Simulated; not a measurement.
Lattice thermal conductivity of KCl in the rock salt structure at 300 K from the phonon Boltzmann equation with three-phonon and isotope scattering (plane waves, PAW). Reference run: PBEsol, third-order constants from a 54-atom supercell out to 6.6 Å, harmonic mesh 6×6×6, k mesh 6×6×6, scattering mesh 15×15×15. Each functional is run at its own zero-pressure lattice constant, so the rows differ in volume too. Unless called populations, κ holds the coherence term between modes besides the Boltzmann populations.

| run | highest ν (THz) | κ (W/m/K) |
|---|---|---|
| PBEsol, reference | 6.13 | 9.4 |
| LDA | 6.61 | 12 |
| PBE | 5.86 | [?] |
| r2SCAN | 6.27 | 11 |

### Question
Fill in the missing entries.

### Answer

- PBE, κ (W/m/K): 7.6

The PAW data sets were generated under PBE and serve the other functionals too.

The program is a quantum-chemistry and plane-wave code.
